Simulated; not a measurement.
The reference is Ca in the fcc (Cu type) structure (space group Fm-3m, No. 225; a = 5.5265 Å; relaxed with 0.1 eV smearing). Axes: x, y, z lie along the cube axes.

The values are results of an electronic-structure code, PBE, PAW, cutoff 420 eV, no SOC, not measurements.

Strains are applied to the cell and any free atomic positions relax; under biaxial strain the out-of-plane vector relaxes too.

One change was made to it. Results:

The volume per atom rises by 0.30 Å³ (42.20 Å³ → 42.50 Å³); the energy hardly moves.

Q: What was done to the base?
A. biaxial strain +0.42 %, plane normal [111], relaxed out of plane
B. biaxial strain −1.25 %, plane normal [111], relaxed out of plane
C. biaxial strain +2.50 %, plane normal [111], relaxed out of plane

A: A, biaxial strain +0.42 %, plane normal [111], relaxed out of plane. For comparison, the energy relative to the base in the other runs: biaxial strain −1.25 %, plane normal [111], relaxed out of plane gives +1.9 meV/atom; biaxial strain +2.50 %, plane normal [111], relaxed out of plane gives +6.5 meV/atom.

Whether these cells are dynamically stable was not tested.
